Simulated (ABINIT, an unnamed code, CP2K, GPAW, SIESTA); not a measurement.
One structure in several programs: KCl (Fm-3m, 2 atoms in the cell)

Band-structure calculation.

```yaml
crystal:
  lattice:
    - [0.00000, 3.14187, 3.14187]
    - [3.14187, 0.00000, 3.14187]
    - [3.14187, 3.14187, 0.00000]
  atoms:
    - { symbol: K, position: [0.00000, 0.00000, 0.00000] }
    - { symbol: Cl, position: [0.50000, 0.50000, 0.50000] }
```

Shared settings, as the unnamed code writes them: kpoints.mp_grid.grid = 5 5 5; scf.occupations.method = fermi_dirac; scf.occupations.width = 0.01 eV. Potentials and cutoffs stand in the table.

| code | model | gap along the path (eV) | smallest direct gap (eV) | cutoff |
|---|---|---|---|---|
| unnamed code | PBEsol, PAW files made with PBE | 5.04 | 5.04 | default |
| CP2K | PBEsol, GPW, DZVP-MOLOPT-SR-GTH basis, GTH-PBE potentials (GTH_POTENTIALS) | 5.02 | 5.02 | grid 500 Ry |
| ABINIT | PBEsol, norm-conserving pseudopotentials (PseudoDojo nc-sr-04 PBEsol standard) | 5.04 | 5.04 | 74 Ry |
| GPAW | PBEsol, GPAW PAW datasets PBEsol (made by gpaw-setup) | 5.04 | 5.04 | 550 eV |
| SIESTA | GGA PBEsol, numerical atomic orbitals DZP, PseudoDojo PBEsol standard norm-conserving potentials (rewritten from UPF to PSML) | 4.97 | 4.97 | grid 350 Ry |

The spread over the programs that give each value: gap along the path within 0.07 eV; smallest direct gap within 0.07 eV.

CP2K and SIESTA use small atom-centred bases, whose incompleteness enters pressures, forces and empty levels differently from a plane-wave cutoff.

The starting cell comes from a database of computed structures (which also holds hypothetical and non-ambient phases and stackings), without a prior relaxation at this level.

Left out of this page: Quantum ESPRESSO, Elk and FLEUR (not drawn, or without a comparable value).

Keys are those of the unnamed code.
